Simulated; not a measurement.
## GaN: thickness series

The reference is GaN in the zinc blende structure (space group F-43m, No. 216).

```yaml
crystal:
  lattice:
    - [0.00000, 2.24904, 2.24904]
    - [2.24904, 0.00000, 2.24904]
    - [2.24904, 2.24904, 0.00000]
  atoms:
    - { symbol: N, position: [0.75000, 0.75000, 0.75000] }
    - { symbol: Ga, position: [0.00000, 0.00000, 0.00000] }
```

Cartesian axes are those of the cell as printed.

Free-standing slabs (2 atom(s) a layer) normal to [110] with 15 Å of vacuum; in-plane cell held at bulk, atoms relaxed. The single layer consists of separate flat zigzag Ga–N chains, not a connected sheet.

The values are results of PBEsol (plane waves to 420 eV, PAW, scalar-relativistic without spin-orbit coupling), not measurements.

| change | band gap | smallest direct gap | thickness between the outermost nuclei |
|---|---|---|---|
| base | 1.70 eV | 1.70 eV | – |
| 1 layer | … | … | – |
| 2 layers | 2.28 eV | 2.52 eV | 1.58 Å |
| 3 layers | 1.29 eV | 1.74 eV | 3.28 Å |
| 4 layers | 1.64 eV | 1.79 eV | 4.84 Å |
| 5 layers | 1.53 eV | 1.66 eV | 6.43 Å |
| 6 layers | 1.59 eV | 1.66 eV | 8.02 Å |
| 7 layers | 1.55 eV | 1.59 eV | 9.61 Å |

### Question
Some entries are withheld; estimate them.

### Answer

- 1 layer, band gap: 1.62 eV
- 1 layer, smallest direct gap: 1.97 eV

Whether these cells are dynamically stable was not tested. This is not the structure that GaN has at room temperature and ambient pressure.

The program is a quantum-chemistry and plane-wave code.
